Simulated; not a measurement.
For BiTe (Fm-3m, No. 225, 2 atoms in the cell; start mp-567362; a measured phase of this formula has another space group), PBEsol (PAW) gives:

| Item | Value |
|---|---|
| equilibrium lattice constant a | 6.397 Å |
| bulk modulus | 54.0 GPa |
| cohesive energy | 2.94 eV/atom |

Question: What does r²SCAN (PAW) give for the same quantities?

Answer: 
- lattice constant a: 6.470 Å (grows by 1.1 %)
- bulk modulus: 51.0 GPa (shrinks by 5.6 %)
- cohesive energy: 2.33 eV/atom (decreases by 0.61 eV/atom)

Changes are worked out from the printed values.

Unless a cell is named, each level is at its own relaxed cell (PBEsol 32.72, r²SCAN 33.85 Å³/atom).

Levels without +SOC leave out spin–orbit coupling, which shifts energies and cells of such heavy elements.

Caveats: the bulk modulus is −V dP/dV from two relaxed cells at ±2 % in volume (PBEsol, r²SCAN); the relaxation could not lower the start's symmetry, so the cell can be a saddle point above a distorted one (PBEsol, r²SCAN). The program's density-functional and Hartree–Fock values are scalar-relativistic unless marked +SOC, with PAW data made under PBE.

A start named mp-… is a Materials Project structure, which need not be a measured phase.
